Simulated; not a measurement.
Starting geometry of a relaxation of a model of amorphous alumina (Al32O48), as a machine-learned potential (CHGNet) left it. It is a model cell: composition and starting density were chosen by hand, and all elements were melted together.

```
CELL_PARAMETERS angstrom
      9.70124     0.00000     0.00000
      0.00000     9.70124     0.00000
      0.00000     0.00000     9.70124
ATOMIC_POSITIONS crystal
  Al 0.69516 0.40920 0.58737
  Al 0.07269 0.22727 0.42712
  Al 0.53314 0.86829 0.28420
  Al 0.57156 0.56396 0.22602
  Al 0.56420 0.14956 0.42485
  Al 0.31881 0.16899 0.19640
  Al 0.81490 0.51361 0.05129
  Al 0.02885 0.99248 0.17293
  Al 0.67829 0.68664 0.50602
  Al 0.31527 0.48090 0.15215
  Al 0.51274 0.69117 0.97680
  Al 0.75769 0.02192 0.21981
  Al 0.51770 0.00569 0.98916
  Al 0.41049 0.41092 0.47766
  Al 0.91966 0.94580 0.48721
  Al 0.53901 0.42011 0.87681
  Al 0.22285 0.04625 0.90737
  Al 0.02378 0.14486 0.72918
  Al 0.10411 0.63931 0.92215
  Al 0.22983 0.36741 0.74233
  Al 0.22466 0.94454 0.38798
  Al 0.87079 0.71535 0.69293
  Al 0.47532 0.90037 0.71086
  Al 0.80485 0.32579 0.29238
  Al 0.10003 0.30805 0.00056
  Al 0.81584 0.79412 0.98894
  Al 0.42951 0.63126 0.65448
  Al 0.75838 0.04372 0.75973
  Al 0.15252 0.83560 0.68696
  Al 0.25087 0.77526 0.11467
  Al 0.78351 0.24084 0.98147
  Al 0.49217 0.18986 0.72235
  O  0.70294 0.28868 0.44484
  O  0.44213 0.23922 0.54124
  O  0.93075 0.64855 0.98752
  O  0.88795 0.06671 0.61630
  O  0.15659 0.22139 0.84517
  O  0.19016 0.60361 0.11170
  O  0.61783 0.70914 0.33403
  O  0.19736 0.12470 0.33866
  O  0.09700 0.10676 0.05577
  O  0.73863 0.48290 0.22481
  O  0.14735 0.46777 0.87638
  O  0.93269 0.36459 0.04123
  O  0.39880 0.92695 0.38800
  O  0.68605 0.67348 0.04068
  O  0.79000 0.56383 0.62069
  O  0.83610 0.79155 0.52541
  O  0.56375 0.76392 0.61950
  O  0.32336 0.78620 0.66757
  O  0.11186 0.25865 0.60214
  O  0.04506 0.69650 0.73778
  O  0.42979 0.75635 0.14593
  O  0.39566 0.31950 0.82184
  O  0.10740 0.98630 0.77206
  O  0.66471 0.99780 0.37774
  O  0.47596 0.50884 0.06274
  O  0.37809 0.04856 0.78678
  O  0.64216 0.11624 0.91251
  O  0.10149 0.89335 0.51299
  O  0.19816 0.80756 0.94497
  O  0.40806 0.49066 0.31161
  O  0.55358 0.51903 0.53168
  O  0.97251 0.34394 0.34792
  O  0.15343 0.87151 0.23325
  O  0.30329 0.48874 0.60904
  O  0.87931 0.16460 0.84442
  O  0.49140 0.58856 0.82164
  O  0.61079 0.94784 0.13511
  O  0.63164 0.32262 0.72794
  O  0.35148 0.05037 0.05584
  O  0.24127 0.32051 0.12465
  O  0.59877 0.04216 0.65643
  O  0.76901 0.19462 0.16503
  O  0.69810 0.40284 0.96074
  O  0.47350 0.20367 0.27597
  O  0.87452 0.91579 0.11064
  O  0.51516 0.85167 0.88969
  O  0.80654 0.85298 0.81206
  O  0.93723 0.04086 0.33055
```

All values below come from PBE, scalar-relativistic without spin-orbit coupling (plane waves to 420 eV, PAW). Sampling: the zone centre alone; Fermi-Dirac width 0.02 eV; no spin polarisation. The cell may change its volume and shape.

Neighbours within Al-Al 2.66 Å, Al-O 2.22 Å, O-O 1.58 Å count as bonded. Two cations that share two anions don't count as bonded, nor two that share one unless they lie closer than Al-Al 2.59 Å.

Task: What does the relaxation do?

Result: The energy falls by 6 meV/atom in 18 steps, and the largest force component goes from 0.29 to 0.013 eV/Å. The calculation finished and met its thresholds. The volume changes by +3.7 %, to 946.4 Å³ (the energy change holds a step of up to some meV/atom where a fresh plane-wave basis is taken at the new cell). Stress components of up to 0.0 GPa stay. Mean coordination at one set of cut-offs (metal atoms count anions alone where O, N, F or Cl are present): Al 4.47 to 4.41, O 2.98 to 2.94.

Task: How do the atoms move (Å, apart from the cell's own change and a common shift)?

Result: 
| atom | dx | dy | dz |
|---|---|---|---|
| O38 | 0.04 | 0.01 | 0.79 |
| O58 | -0.05 | 0.03 | -0.49 |
| O41 | 0.06 | 0.26 | 0.41 |
| Al17 | 0.30 | 0.18 | -0.34 |
| O76 | -0.21 | -0.29 | -0.33 |
| Al5 | -0.09 | 0.16 | -0.40 |
| O61 | -0.06 | -0.41 | 0.14 |
| Al6 | -0.32 | -0.03 | -0.22 |
| O71 | 0.00 | 0.13 | -0.33 |
| Al19 | -0.16 | -0.01 | -0.29 |
| O53 | -0.09 | 0.26 | -0.08 |
| O62 | 0.16 | -0.22 | 0.09 |
| Al32 | 0.06 | -0.05 | -0.27 |
| O57 | -0.04 | 0.21 | 0.18 |
| O33 | -0.09 | 0.14 | -0.23 |
| O80 | -0.15 | -0.23 | -0.03 |
| Al2 | 0.09 | 0.15 | 0.19 |
| O65 | 0.08 | 0.24 | -0.06 |
| O40 | 0.01 | 0.12 | 0.19 |
| O35 | -0.09 | -0.07 | -0.19 |
| Al16 | 0.08 | -0.07 | -0.19 |
| Al10 | 0.04 | 0.06 | 0.21 |
| O56 | -0.17 | 0.11 | -0.08 |
| O45 | -0.06 | -0.17 | 0.12 |
| Al30 | -0.10 | -0.13 | 0.13 |
| O73 | 0.13 | -0.06 | 0.14 |
| O34 | 0.08 | -0.01 | -0.18 |
| O51 | 0.00 | 0.03 | 0.20 |
| O64 | -0.03 | -0.04 | 0.19 |
| O77 | 0.06 | 0.04 | -0.16 |
| O54 | 0.07 | -0.09 | -0.13 |
| O59 | 0.08 | -0.07 | 0.13 |
| Al13 | 0.07 | -0.01 | 0.15 |
| O52 | -0.04 | 0.04 | -0.15 |
| O70 | 0.06 | -0.02 | -0.15 |
| O55 | 0.09 | -0.06 | 0.11 |
| O50 | 0.01 | -0.08 | 0.13 |
| O72 | 0.04 | 0.14 | -0.06 |
| O69 | 0.10 | -0.12 | 0.00 |
| Al24 | 0.11 | 0.05 | -0.09 |
| Al25 | -0.03 | 0.05 | 0.14 |
| O36 | 0.10 | -0.05 | 0.09 |
| Al18 | 0.02 | -0.08 | 0.11 |
| O37 | 0.00 | -0.01 | 0.14 |
| O67 | 0.05 | -0.07 | 0.11 |
| Al1 | -0.01 | 0.03 | -0.13 |
| Al28 | 0.04 | -0.06 | 0.11 |
| Al7 | -0.10 | 0.02 | -0.08 |
| O66 | 0.03 | -0.06 | 0.10 |
| Al27 | 0.03 | -0.02 | 0.12 |
| Al4 | 0.03 | -0.09 | 0.08 |
| O47 | -0.02 | 0.03 | -0.11 |
| Al21 | 0.03 | 0.11 | 0.00 |
| O75 | -0.07 | -0.09 | 0.00 |
| Al22 | -0.04 | 0.04 | -0.10 |
| Al11 | -0.05 | 0.06 | 0.08 |
| Al14 | 0.04 | 0.02 | 0.10 |
| Al3 | -0.10 | 0.01 | -0.02 |
| Al29 | 0.05 | 0.00 | -0.09 |
| O68 | 0.03 | -0.05 | 0.08 |
| O44 | -0.06 | 0.03 | 0.06 |
| Al31 | -0.02 | -0.06 | 0.07 |
| Al20 | 0.02 | -0.03 | 0.09 |
| O63 | -0.02 | 0.04 | 0.08 |
| O74 | 0.06 | -0.05 | 0.04 |
| O78 | -0.06 | 0.06 | 0.00 |
| O39 | -0.09 | 0.00 | 0.00 |
| O48 | -0.06 | 0.05 | -0.03 |
| O60 | 0.05 | 0.07 | 0.00 |
| Al9 | -0.05 | 0.05 | -0.03 |
| Al12 | 0.03 | -0.06 | 0.03 |
| O46 | 0.00 | 0.01 | -0.07 |
| O49 | 0.01 | -0.03 | 0.07 |
| O42 | 0.04 | 0.02 | -0.05 |
| Al26 | -0.02 | -0.01 | -0.06 |
| Al15 | 0.05 | -0.01 | 0.01 |
| Al23 | 0.06 | 0.00 | 0.00 |
| Al8 | -0.03 | 0.03 | 0.00 |
| O43 | -0.01 | 0.00 | 0.04 |
| O79 | 0.00 | -0.03 | -0.02 |
